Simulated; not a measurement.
A computed series for MgO: response to strain

The reference is MgO in the rock salt structure (space group Fm-3m, No. 225).

```
CELL_PARAMETERS angstrom
      0.00000     2.12722     2.12722
      2.12722     0.00000     2.12722
      2.12722     2.12722     0.00000
ATOMIC_POSITIONS crystal
  O  0.00000 0.00000 0.00000
  Mg 0.50000 0.50000 0.50000
```

Cartesian axes are those of the cell as printed.

Strains are applied to the cell and any free atomic positions relax.

Computed with PBE, spin-orbit coupling left out, earlier PAW set.

Candidates:
(a) tensor shear ε_xz = −0.69 %
(b) isotropic strain +2.68 %
(c) uniaxial strain ε_xx = −5.34 %

Before the change:

The band gap is 4.46 eV.

Order them by band gap, lowest first.

(b) isotropic strain +2.68 % (3.76 eV), (a) tensor shear ε_xz = −0.69 % (4.41 eV), (c) uniaxial strain ε_xx = −5.34 % (4.93 eV)

Stability against distortions was not tested.
